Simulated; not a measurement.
Reference: Si (P6_3/mmc), r2SCAN with spin-orbit coupling, rigid bands (plane waves, PAW); axes and stresses refer to this cell.

```xyz
4
Lattice="3.8249 0.0000 0.0000 -1.9125 3.3125 0.0000 0.0000 0.0000 6.3237" Properties=species:S:1:pos:R:3 pbc="T T T"
Si     0.0000     2.2083     0.0031
Si     1.9125     1.1042     3.1650
Si     0.0000     2.2083     2.3683
Si     1.9125     1.1042     5.5302
```

The hole mass along z comes out as 0.56 mₑ, the Seebeck coefficient, p-type 1e19 cm⁻³ is 239 μV/K and the electron mass along x is 0.20 mₑ.

Q: Change: biaxial stress in the c plane of 1.8 GPa (compression positive). What happens to hole mass along z, Seebeck coefficient, p-type 1e19 cm⁻³, electron mass along x?

A: hole mass along z moves little, to 0.57 mₑ; Seebeck coefficient, p-type 1e19 cm⁻³ moves little, to 238 μV/K; electron mass along x moves little, to 0.199 mₑ.

Q: Change: biaxial stress in the c plane of 5.4 GPa (compression positive). What happens to hole mass along z, Seebeck coefficient, p-type 1e19 cm⁻³, electron mass along x?

A: hole mass along z grows to 0.58 mₑ; Seebeck coefficient, p-type 1e19 cm⁻³ moves little, to 236 μV/K; electron mass along x grows to 0.21 mₑ.

Q: Change: hydrostatic pressure of -3.6 GPa (compression positive). What happens to hole mass along z, Seebeck coefficient, p-type 1e19 cm⁻³, electron mass along x?

A: hole mass along z goes up to 0.58 mₑ; Seebeck coefficient, p-type 1e19 cm⁻³ moves little, to 241 μV/K; electron mass along x moves little, to 0.21 mₑ.

Q: Change: hydrostatic pressure of 10.8 GPa (compression positive). What happens to hole mass along z, Seebeck coefficient, p-type 1e19 cm⁻³, electron mass along x?

A: hole mass along z shrinks to 0.52 mₑ; Seebeck coefficient, p-type 1e19 cm⁻³ moves little, to 232 μV/K; electron mass along x drops to 0.191 mₑ.

Q: Change: uniaxial stress along c of -7.2 GPa (compression positive). What happens to hole mass along z, Seebeck coefficient, p-type 1e19 cm⁻³, electron mass along x?

A: hole mass along z goes up to 0.64 mₑ; Seebeck coefficient, p-type 1e19 cm⁻³ moves little, to 241 μV/K; electron mass along x goes up to 0.40 mₑ.

Q: Change: uniaxial stress along c of 1.8 GPa (compression positive). What happens to hole mass along z, Seebeck coefficient, p-type 1e19 cm⁻³, electron mass along x?

A: hole mass along z moves little, to 0.55 mₑ; Seebeck coefficient, p-type 1e19 cm⁻³ moves little, to 239 μV/K; electron mass along x moves little, to 0.20 mₑ.

Masses are for dilute carriers at 300 K, harmonic means over directions unless an axis is named. Seebeck coefficients are for the stated density at 300 K, with one relaxation time for all states and whether or not that doping can be reached. Stresses and pressures are the targets of the relaxation.  The structure type is held under load, also where the real crystal would transform.

Si (P6_3/mmc) is not the form stable at room temperature and pressure; it is a metastable, high-pressure, high- or low-temperature or hypothetical form.
